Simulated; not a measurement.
rock-salt TiN (0 0 1) on silicon (0 0 1), 2 B added to 5 surface sites at each interface (film strained to the substrate, started from cuts of the bulks and a machine-learned relaxation)

A periodic stack without vacuum, rock-salt TiN (0 0 1) on silicon (0 0 1), 2 B added to 5 surface sites at each interface (film strained to the substrate, started from cuts of the bulks and a machine-learned relaxation): substrate slab Si60, film N48Ti48B4, surface cells [[-3, -1], [-1, -2]] and [[0, -2], [4, 2]], film strained by +1.8 and +1.8 %, outermost planes Si/Si and NTi/NTi as cut, which need not be the usual terminations and can put a slab off its formula.

The start was prepared with a machine-learned potential, and the result is one local minimum, with the in-plane cell held and forces under 0.04 eV/Å; the film can end far from its bulk form.

These are PBE (plane waves to 420 eV, PAW) values and carry that method's errors. No spin–orbit coupling; the runs are not spin-polarised; PBE gaps are too small against experiment. Its k-point mesh 3×3×1, Fermi–Dirac width 0.05 eV.

```
Quantity                                                                                   Result
--------------------------------------------------------------------------------  ---------------
interface area                                                                            74.8 Å²
period                                                                                    30.69 Å
gaps between the outermost planes at the two interfaces                           1.07 and 1.18 Å
Si–Ti contacts across the interfaces within 1.22 times the sum of covalent radii  12, mean 2.92 Å
B–Si contacts across the interfaces within 1.22 times the sum of covalent radii    7, mean 2.03 Å
hole barrier (PBE, at the middle of a substrate layer that carries a field)               0.13 eV
electron barrier (PBE, at the middle of a substrate layer that carries a field)           0.48 eV
slope of the mean potential energy in the substrate                                -1.7 MV/cm × e
```

```xyz
160
Lattice="8.6488 0.0001 -0.0102 0.0000 8.6488 0.0332 -1.7623 0.9900 30.6952" Properties=species:S:1:pos:R:3 pbc="T T T"
Si     6.7903     4.9767     1.7979
Si     3.5191     6.7451     1.7901
Si     5.0822     1.5879     1.8468
Si     1.5009     3.1886     1.8070
Si    -0.0905     8.6094     1.9671
Si     5.0894     5.6972     0.3372
Si     1.9100     8.1642     0.8048
Si     3.0188     1.7682     0.6334
Si    -0.4027     3.6770     0.4482
Si     7.1398     1.4173     0.6763
Si     7.6153     2.4530     4.6163
Si     4.1474     4.1835     4.5863
Si     6.0162     7.5893     4.6174
Si     2.5642     0.6753     4.5822
Si     0.7819     5.8821     4.5024
Si     5.8589     3.3386     3.2473
Si     2.4835     4.9951     3.0788
Si     4.3244     8.4465     3.2409
Si     0.7633     1.5927     3.3729
Si     7.6790     6.7423     3.1456
Si     6.8126     5.0201     7.3204
Si     3.3659     6.7454     7.3334
Si     5.0968     1.5552     7.3178
Si     1.6027     3.2849     7.2970
Si    -0.0637     8.4545     7.3254
Si     5.0769     5.8818     5.9565
Si     1.6523     7.5829     5.9309
Si     3.3617     2.4236     5.9595
Si    -0.1134     4.1897     5.9303
Si     6.8280     0.6823     5.9635
Si     7.7037     2.3709    10.0630
Si     4.2239     4.1089    10.0270
Si     5.9582     7.6374    10.0570
Si     2.4936     0.7096    10.0510
Si     0.7746     5.8596    10.0469
Si     5.9856     3.2645     8.6891
Si     2.4974     4.9960     8.6700
Si     4.2106     8.4864     8.7076
Si     0.7686     1.5419     8.6686
Si     7.6828     6.7464     8.6896
Si     6.8420     4.9582    12.6103
Si     3.3460     6.7437    12.6697
Si     5.0720     1.5449    12.9116
Si     1.6993     3.2590    12.8753
Si    -0.1180     8.4351    12.8648
Si     5.0846     5.8636    11.3330
Si     1.5855     7.6279    11.4040
Si     3.3908     2.3985    11.4614
Si    -0.0131     4.0829    11.4074
Si     6.7931     0.6852    11.4799
Si     7.8454     2.8150    15.3953
Si     4.5812     4.8827    15.4111
Si     5.7959     7.0624    15.4665
Si     2.2578     0.0842    15.4193
Si     0.7309     5.7793    15.4324
Si     5.9538     3.4144    14.1395
Si     2.5867     5.0830    14.1445
Si     4.2296     8.3127    14.1882
Si     0.7784     1.5068    14.2453
Si     7.6299     6.5992    14.0646
N      0.6174     5.7372    20.1083
N      4.9395     5.7251    20.0879
N      2.7698     7.9038    20.1187
N      7.0864     7.8794    20.0808
N      0.6107     1.4080    20.0588
N      4.9376     1.4074    20.1026
N      2.7887     3.5786    20.0802
N      7.1055     3.5664    20.0776
N      2.8007     5.7422    18.0376
N      7.0720     5.7188    18.0221
N      4.8837     7.9427    18.0520
N      0.5854     7.9309    17.8577
N      2.7961     1.4732    17.9797
N      7.0610     1.3592    17.9821
N      4.9678     3.5124    18.0370
N      0.6576     3.5851    17.8849
N      0.6144     5.7141    24.3036
N      4.9401     5.7157    24.3064
N      2.7744     7.8798    24.3098
N      7.1011     7.8719    24.3106
N      0.6173     1.3924    24.2976
N      4.9412     1.3892    24.2948
N      2.7836     3.5557    24.2943
N      7.1061     3.5507    24.2892
N      2.7804     5.7234    22.2258
N      7.0994     5.7201    22.2149
N      4.9328     7.8849    22.2514
N      0.6137     7.8767    22.2135
N      2.7798     1.4069    22.2164
N      7.0979     1.3887    22.2101
N      4.9475     3.5570    22.2336
N      0.6129     3.5719    22.1948
N      0.6165     5.7030    28.5911
N      4.9431     5.6954    28.5123
N      2.7276     7.9132    28.4834
N     -1.5514     7.8304    28.5684
N      0.6337     1.3929    28.4135
N      4.9550     1.3787    28.4144
N      2.8138     3.5710    28.5143
N     -1.5167     3.4913    28.4765
N      2.7797     5.7135    26.4411
N      7.1051     5.6999    26.4495
N      4.9411     7.8597    26.4596
N      0.6093     7.8572    26.4605
N      2.7831     1.3825    26.4097
N      7.1103     1.3821    26.4137
N      4.9433     3.5562    26.4444
N      0.6308     3.5577    26.4416
Ti     2.7276     5.7728    20.1153
Ti     7.1573     5.7288    20.0880
Ti     4.9570     7.8334    20.1761
Ti     0.5688     7.8906    20.0916
Ti     2.7231     1.3927    20.1266
Ti     7.1487     1.3850    20.1121
Ti     4.9560     3.6288    20.1574
Ti     0.6179     3.5761    20.0780
Ti     0.6647     5.7649    18.0320
Ti     4.9204     5.7105    17.9554
Ti     2.9037     7.9570    18.1005
Ti     6.8938     7.8726    18.0163
Ti     0.5762     1.4170    18.0902
Ti     4.9436     1.4275    18.1591
Ti     2.9333     3.5637    18.0991
Ti     6.9907     3.5533    18.0489
Ti     2.7767     5.7090    24.3189
Ti     7.1005     5.6978    24.3220
Ti     4.9536     7.8619    24.3276
Ti     0.5998     7.8619    24.3441
Ti     2.7675     1.4044    24.3013
Ti     7.1170     1.3935    24.2993
Ti     4.9439     3.5675    24.3129
Ti     0.6200     3.5687    24.3214
Ti     0.6234     5.7238    22.2139
Ti     4.9295     5.7178    22.2262
Ti     2.7905     7.9029    22.2147
Ti     7.0732     7.8810    22.2112
Ti     0.6143     1.4006    22.1551
Ti     4.9392     1.3972    22.1806
Ti     2.7979     3.5541    22.1910
Ti     7.0925     3.5485    22.1973
Ti     2.8257     5.7370    28.5519
Ti    -1.5835     5.6560    28.5482
Ti     4.9605     7.7616    28.5114
Ti     0.5751     7.7401    28.4719
Ti     2.7750     1.3248    28.4329
Ti    -1.5184     1.4127    28.4392
Ti     4.9226     3.6535    28.4736
Ti     0.6695     3.6660    28.4836
Ti     0.6237     5.7081    26.3927
Ti     4.9337     5.7253    26.3868
Ti     2.7716     7.8594    26.4206
Ti     7.0991     7.8522    26.4167
Ti     0.6287     1.3862    26.4074
Ti     4.9407     1.3596    26.4212
Ti     2.7649     3.5662    26.4059
Ti     7.1436     3.5502    26.3985
B      1.0845     7.5184    16.5412
B      0.2725     4.0385    16.5474
B      0.6488    10.1547    29.8735
B      4.9025     1.2991    29.8043
```
